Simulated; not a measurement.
**Worked sum: energy of one spin order of AlFe (CsCl type, Pm-3m) over another**

We look at the energy of one spin order of AlFe (CsCl type, Pm-3m) over another. The value is E(A) − E(B), in meV per atom.

A: AlFe (CsCl type, Pm-3m), 2 atoms in the cell; spin state with PBE: net moment 0.7 μB a cell.
```xyz
2
Lattice="2.8756 0.0000 0.0000 0.0000 2.8756 0.0000 0.0000 0.0000 2.8756" Properties=species:S:1:pos:R:3 pbc="T T T"
Al     0.0000     0.0000     0.0000
Fe     1.4378     1.4378     1.4378
```

B: AlFe (CsCl type, Pm-3m), 2 atoms in the cell; spin state with PBE: run without spin. Conventional cell: a = 2.8706 Å, b = 2.8706 Å, c = 2.8706 Å, α = 90.00°, β = 90.00°, γ = 90.00°.

Setting: static, neutral cells (PAW) whose structures rest at the PBE level. The program runs with its PAW set soft_1. A dispersion term (D3(BJ), or D4 for r2SCAN) was computed beside these levels and is taken off wherever the name lacks it. Spin states are those reached from the starting moments, not proven ground states.

Total energies of the cells in eV, at zero smearing width. They compare only within one column; the weights balance every element.

```
cell                 atoms  weight          PBE
-------------------  -----  ------  -----------
A: AlFe (CsCl type)      2      +1  -5018.62563
B: AlFe (CsCl type)      2      −1  -5018.59097
```

PBE: (-5018.62563) − (-5018.59097) = -0.035 eV; dividing by 2 atoms gives -17 meV/atom.
